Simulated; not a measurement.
A structure of La 21R (hcchhhc) (a stacking that need not occur in nature) off equilibrium:

```yaml
crystal:
  lattice:
    - [3.74059, 0.00000, 0.00000]
    - [-1.87030, 3.23945, 0.00000]
    - [0.00000, 0.00000, 64.13784]
  atoms:
    - { symbol: La, position: [0.00000, 0.00000, 0.00000] }
    - { symbol: La, position: [0.66667, 0.33333, 0.04762] }
    - { symbol: La, position: [0.33333, 0.66667, 0.09524] }
    - { symbol: La, position: [0.00000, 0.00000, 0.14286] }
    - { symbol: La, position: [0.33333, 0.66667, 0.19048] }
    - { symbol: La, position: [0.00000, 0.00000, 0.23810] }
    - { symbol: La, position: [0.33333, 0.66667, 0.28571] }
    - { symbol: La, position: [0.66667, 0.33333, 0.33333] }
    - { symbol: La, position: [0.33333, 0.66667, 0.38095] }
    - { symbol: La, position: [0.00000, 0.00000, 0.42857] }
    - { symbol: La, position: [0.66667, 0.33333, 0.47619] }
    - { symbol: La, position: [0.00000, 0.00000, 0.52381] }
    - { symbol: La, position: [0.66667, 0.33333, 0.57143] }
    - { symbol: La, position: [0.00000, 0.00000, 0.61905] }
    - { symbol: La, position: [0.33333, 0.66667, 0.66667] }
    - { symbol: La, position: [0.00000, 0.00000, 0.71429] }
    - { symbol: La, position: [0.66667, 0.33333, 0.76190] }
    - { symbol: La, position: [0.33333, 0.66667, 0.80952] }
    - { symbol: La, position: [0.66667, 0.33333, 0.85714] }
    - { symbol: La, position: [0.33333, 0.66667, 0.90476] }
    - { symbol: La, position: [0.66667, 0.33333, 0.95238] }
```

These are PBE (plane waves to 420 eV, PAW) values and carry that method's errors. Scalar-relativistic, without spin–orbit coupling. Its k-point mesh 27×27×2, Fermi–Dirac width 0.1 eV.

Task: What forces act on the atoms (eV/Å, in the order given), and what is the pressure?

Result: 
```csv
atom,Fx,Fy,Fz
La1,0.000,0.000,-0.054
La2,0.000,0.000,0.066
La3,0.000,0.000,-0.067
La4,0.000,0.000,-0.018
La5,0.000,0.000,-0.002
La6,0.000,0.000,0.067
La7,0.000,0.000,0.008
La8,0.000,0.000,-0.054
La9,0.000,0.000,0.066
La10,0.000,0.000,-0.067
La11,0.000,0.000,-0.018
La12,0.000,0.000,-0.002
La13,0.000,0.000,0.067
La14,0.000,0.000,0.008
La15,0.000,0.000,-0.054
La16,0.000,0.000,0.066
La17,0.000,0.000,-0.067
La18,0.000,0.000,-0.018
La19,0.000,0.000,-0.002
La20,0.000,0.000,0.067
La21,0.000,0.000,0.008
```

Pressure: 0.28 GPa.
